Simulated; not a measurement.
## Point defect Zn on the Sn site (Zn_Sn) in rutile SnO2

Computed with PBE, PAW (plane waves to 420 eV). Cell: 72 sites, 2×2×3; final energies on a 2×2×2 shifted mesh. Site at the start: the Sn site. Finite-size correction: monopole term and site-potential alignment. Dielectric constants: PBE linear response of the host. Host gap at this level: 0.68 eV. Finite-size and sampling errors can reach tenths of an eV here. Levels are measured in PBE's own, too narrow, gap. Spin–orbit coupling is left out. Each state is the lowest found from its start.

Formation energies E_f are given with the Fermi level at the valence-band maximum. Chemical conditions: O-rich (Δμ(Sn) = -4.88 eV, Δμ(Zn) = -2.85 eV, bounded by wurtzite ZnO; only phases computed here count, gases as isolated molecules at 0 K); Sn-rich (Δμ(Sn) = -0.25 eV, Δμ(Zn) = -0.53 eV, bounded by litharge SnO, wurtzite ZnO; only phases computed here count, gases as isolated molecules at 0 K). Reference phases: Sn: beta tin, Zn: hcp Zn.

```tsv
charge	moment (μB)	largest move off a lattice site (Å)	image correction with alignment (eV)	E_f, O-rich (eV)	E_f, Sn-rich (eV)
+1†	1.0	0.03	-0.18	–	–
0*	not spin-polarised	0.03	–	–	–
−1†	1.0	0.03	0.36	–	–
−2	not spin-polarised	0.05	0.94	3.12	5.43
```

* At this level the carrier isn't localised at the defect: at charge 0 holes occupy the valence band. Charge 0 was run only without spin polarisation, so a magnetic state with holes localised on oxygen near Zn isn't ruled out. PBE also tends to spread such holes too widely. No level is given for this state.

† Not settled in this cell, so no level is given: charge +1: level within 0.1 eV of a band edge or past it, and run only from a starting moment of 1 μB, so a higher-spin state of its three holes isn't ruled out; charge −1: carriers not clearly localised.

Flagged in the runs: a host whose relaxation on this sampling wasn't shown to rest.

All states together cost very roughly 100 core-minutes.
